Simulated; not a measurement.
Effect of P = 5 GPa on LiOsO₃

Start from LiOsO₃ (space group R3c, No. 161; a = 5.0296 Å, c = 13.2190 Å (hexagonal axes)).

One thing is altered: cell and atoms relaxed at P = 5 GPa.

Computed with Kohn–Sham DFT with the PBEsol functional, run with PAW and 420 eV plane waves, no SOC. Γ-centred 11×11×11 mesh, Fermi–Dirac width 0.05 eV.

The volume per atom falls by 0.27 Å³ (9.65 Å³ → 9.39 Å³) and the density goes up by 0.24 g/cm³ to 8.67 g/cm³. The c/a ratio goes up by 0.010 (2.628 → 2.638) and the enthalpy H = E + PV relative to the base's energy comes out as +0.30 eV/atom. The band gap is still zero.

Relaxations can't break the symmetry they start with, and stability was not tested. Starting moments died away in a run here; a magnetic solution may still exist. No Hubbard U is applied, and the spin state is the run's own (LiOsO3 without spin polarisation). At ambient pressure the real material is a metal too, a well-known polar metal in this R3c phase.
